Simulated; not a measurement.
Take PbF$_{2}$ in the fluorite structure (space group Fm-3m, No. 225; a = 6.001 Å) as the base. Axes: x, y, z lie along the cube axes.

Calculations: PBE (PAW, no spin-orbit coupling).

Base values:

- Band gap: 4.42 eV

Perturbation: compressive biaxial strain of 2.00 % in the plane normal to [001], as in epitaxy on a mismatched substrate; the out-of-plane cell vector and the atoms relax.

Q: What happens to the ratio −ε⊥/ε∥ and band gap?

A: The ratio −ε⊥/ε∥ comes out as 0.98; the band gap falls by 0.10 eV, from 4.42 eV to 4.32 eV.

Spin-orbit coupling, missing from the scalar runs, can matter with Pb. Whether these cells are dynamically stable was not tested.
